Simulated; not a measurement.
A self-consistent single point of NaMgF₃ (Pm-3m, 5 atoms in the cell) with the unnamed code.

Method: HSE06, default PAW files made with PBE (plane waves; the unnamed code).

```
CELL_PARAMETERS angstrom
      3.96427     0.00000     0.00000
      0.00000     3.96427     0.00000
      0.00000     0.00000     3.96427
ATOMIC_POSITIONS crystal
  Na 0.00000 0.00000 0.00000
  Mg 0.50000 0.50000 0.50000
  F  0.50000 0.50000 0.00000
  F  0.00000 0.50000 0.50000
  F  0.50000 0.00000 0.50000
```

Reference input (self-consistent single point, DFT, HSE06, plane waves, default PAW files made with PBE): basis.ecutwfc = 30.9 Ry; kpoints.mp_grid.grid = 4 4 4; hamiltonian.xc = hse06; hamiltonian.pseudopotentials = {kind: paw} (the program's default PAW files); scf.occupations.method = fixed. This run's input differs from it in these lines:

Unnamed-code input:
```diff
@@ -13,3 +13,3 @@
 basis:
-  ecutwfc: 30.9 Ry
+  ecutwfc: 18.4 Ry
 kpoints:
```

The program printed (abridged):

```
   [... inner SCF lines left out ...]
SCF 1 stopped early in 4 iterations: F = -5833.754217 eV  dr2 = 3.64e-4
Functional: x = pbe(κ = 0.804, μ = 0.2195149727645171) + 0.25 (exact − pbe) at short range (hse, ω = 0.20786987370883472 Å⁻¹), c = pbe(β = 0.06672455060314922); HSE06 as pw.x's `hse` composes it (authors' and Libxc's form: `xc: wpbeh`)
Exchange kernel: α = 0.2500, screened, ω = 0.2079 Å⁻¹, Wigner–Seitz truncation, v(0) = 1033.9764 eV·Å³, q-mesh 4×4×4, nearest image of the exchange supercell L = 15.86 Å, pair-density grid 18×18×18, without the augmentation charges, whose exchange [...]
SCF 2 stopped early in 5 iterations: F = -5834.425801 eV  dr2 = 3.53e-6
hybrid outer 1: dexx = +7.971e-3 eV, tail = 5.17e-5 eV
Exchange kernel: α = 0.2500, screened, ω = 0.2079 Å⁻¹, Wigner–Seitz truncation, v(0) = 1033.9764 eV·Å³, q-mesh 4×4×4, nearest image of the exchange supercell L = 15.86 Å, pair-density grid 18×18×18, without the augmentation charges, whose exchange [...]
SCF 3 converged in 3 iterations: F = -5834.426144 eV  dr2 = 7.71e-9
hybrid outer 2: dexx = +1.009e-6 eV, tail = 4.39e-8 eV, Δε = 4.35e-3 eV (about 1.60e-4 eV left of the loop's levels)
the search or the solves at the SCF's close seem to have found levels that the self-consistency loop had missed (the run counts 1) …
hybrid SCF converged: 2 outer / 8 inner (+4 warm-up), last move |dexx| = 1.01e-6 eV, tail = 4.39e-8 eV
Stability not checked (fock_operator)
Free energy (F): -5834.426145 eV
Frozen-core exchange: fock
Internal energy: -5834.426145 eV  (E = F + TS)
E sigma→0 (E₀):  -5834.426145 eV
Fermi energy:    -0.378660 eV
--- Forces (eV/Å), atoms counted from 1 ---
  atom   1  Na    -0.00000000     0.00000000     0.00000000
   [... zero for the other atoms too ...]
--- Stress (GPa, compression-positive) ---
       -4.013517       0.000000       0.000000
        0.000000      -4.013517       0.000000
        0.000000       0.000000      -4.013517
  P = ⅓ Tr σ = -4.0135 GPa (-40.135 kbar)
  The stress holds the Pulay correction. Without it, at fixed plane waves, as pw.x and ABINIT print it: P = -113.0841 GPa
```

The run converged, with 12 iterations in all over 3 SCF loops. Against the reference run the free energy goes up by 1.71 eV/atom, the pressure goes from -3.01 to -4.01 GPa and the gap on the mesh goes from 8.052 to 8.111 eV.

The starting cell comes from a database of computed structures (which also holds hypothetical and non-ambient phases and stackings), without a prior relaxation at this level. Its lattice was rescaled by a random factor within 2.5 % of one. The unnamed code's pressure includes its estimate of the finite-basis (Pulay) stress. Without the estimate this run gives -113.08 GPa. The cutoff lies below the one recommended for these files.
